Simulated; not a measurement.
Start from HfS2 in the CdI2 type structure (space group P-3m1, No. 164; layered, stacked along the Cartesian z axis).

```yaml
crystal:
  lattice:
    - [3.54747, 0.00000, 0.00000]
    - [-1.77373, 3.07220, 0.00000]
    - [0.00000, 0.00000, 5.57685]
  atoms:
    - { symbol: Hf, position: [0.00000, 0.00000, 0.00000] }
    - { symbol: S, position: [0.66667, 0.33333, 0.26190] }
    - { symbol: S, position: [0.33333, 0.66667, 0.73810] }
```

Cartesian axes are those of the cell as printed.

Computed with an electronic-structure code, PBEsol-D3(BJ), PAW, cutoff 420 eV, no spin-orbit coupling.

Base values:

```
Property                              Result
---------------------  ---------------------
Valence-band top at Γ  0.00, -0.29, -0.29 eV
Smallest direct gap                  1.50 eV
Pressure                            0.01 GPa
```

It is then changed as follows: tensor shear ε_xz = +0.29 % (engineering shear γ = 0.0058); the atoms relax in the strained cell.

### Question
How does this affect the valley order, valence-band top at Γ, smallest direct gap and pressure?

### Answer
The valley order (the lowest conduction-band minima on the path, energy above the VBM, named in the base's zone) comes out as L (1/2, 1/2, 1/2) 0.44 eV; L (0, 1/2, 1/2) 0.45 eV; L (1/2, 0, 1/2) 0.45 eV; M (1/2, 1/2, 0) 0.62 eV; the valence-band top at Γ (three highest levels, from the VBM) goes from 0.00, -0.29, -0.29 eV to 0.00, -0.28, -0.30 eV; the smallest direct gap stays essentially unchanged (1.50 eV against 1.49 eV); the pressure (mean of the normal stresses, compression positive) stays 0.01 GPa.

With Hf present, leaving out spin-orbit coupling can change the band edges. Stability against distortions was not tested.
